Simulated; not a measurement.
**Lattice constant a of HgF (I4/mmm, No. 139; cell taken from a computed entry) at several levels of theory**

No measured value is used here.

```tsv
level (code)	value (Å)
LDA	3.537
PBE-D3(BJ)	___
r²SCAN+rVV10	3.594
```

Fill in the missing entries.


- PBE-D3(BJ), value (Å): 3.752

Density-functional levels without +SOC have no spin–orbit coupling. PBE-D3(BJ): the relaxation could not lower the start's symmetry, so the cell can be a saddle point above a distorted one. Cutoffs differ between the levels. The program's density-functional and Hartree–Fock values are scalar-relativistic unless marked +SOC, with PAW data made under PBE.
